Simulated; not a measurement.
A computed series for Ta2N: element substitutions

Start from Ta$_{2}$N in the anti-CdI2 type structure (space group P-3m1, No. 164).

```cif
data_NTa2
_chemical_formula_sum 'N1 Ta2'
_space_group_name_H-M_alt 'P 1'
_space_group_IT_number 1
_cell_length_a 3.06666
_cell_length_b 3.06666
_cell_length_c 4.88450
_cell_angle_alpha 90.000
_cell_angle_beta 90.000
_cell_angle_gamma 120.000
loop_
_space_group_symop_operation_xyz
  'x, y, z'
loop_
_atom_site_label
_atom_site_type_symbol
_atom_site_fract_x
_atom_site_fract_y
_atom_site_fract_z
_atom_site_occupancy
N1 N 0.00000 0.00000 0.00000 1
Ta1 Ta 0.33333 0.66667 0.25706 1
Ta2 Ta 0.66667 0.33333 0.74294 1
```

Each row replaces one element on all its sites; cell and atoms are relaxed.

The values are results of r2SCAN+rVV10, no SOC, not measurements.

```
change   shortest interatomic distance  c/a ratio      density
-------  -----------------------------  ---------  -----------
base                           2.171 Å      1.593  15.69 g/cm³
Ta → Lu                        2.350 Å      1.672  10.89 g/cm³
Ta → Cd                        2.332 Å      1.392   8.18 g/cm³
N → O                          2.266 Å      1.962  15.66 g/cm³
N → C                          2.186 Å      1.590  15.10 g/cm³
```

The magnetic state is the one reached from the starting moments; the real material's order can differ, and small cells can't hold many antiferromagnetic ones. Stability against distortions was not tested. As relaxed here, Cd2N and Ta2O are hypothetical phases, not in the database extracts checked. No Hubbard U is applied, and correlation can decide whether such a compound is a metal. Spin-polarised in the final run: Lu2N; the other runs are not. An odd electron count without spin: Ta2N and Cd2N. Ta2O changed shape or symmetry markedly on relaxing and may have left the parent's structure type.
